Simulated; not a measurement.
**A computed series for ZnPbO3: element substitutions**

The reference is ZnPbO3 (space group R3c, No. 161; a = 5.433 Å, c = 14.334 Å (hexagonal axes); relaxed here with PBEsol, starting from a computed database's cell; experimental status unchecked).

Each row replaces one element on all its sites; cell and atoms are relaxed.

Calculations: DFT with PBEsol, PAW potentials and a 420 eV plane-wave cutoff, without spin-orbit coupling.

| case | shortest interatomic distance | band gap |
|---|---|---|
| base | 2.021 Å | zero |
| Pb → Ge | 1.880 Å | 1.66 eV |
| Pb → Au | 1.995 Å | zero |
| Zn → Be | 1.550 Å | 0.65 eV |

Spin-orbit coupling, missing from the scalar runs, can matter with Pb. Stability against distortions was not tested. As relaxed here, ZnAuO3 and BePbO3 are hypothetical phases, not in the database extracts checked. For ZnGeO3 in this form, whether it has been made was not checked. No Hubbard U is applied, and correlation can decide whether such a compound is a metal. The final runs are not spin-polarised. BePbO3 (to R-3c) changed shape or symmetry markedly on relaxing and may have left the parent's structure type. The zero or small gap of ZnPbO3 can change with the level of theory.
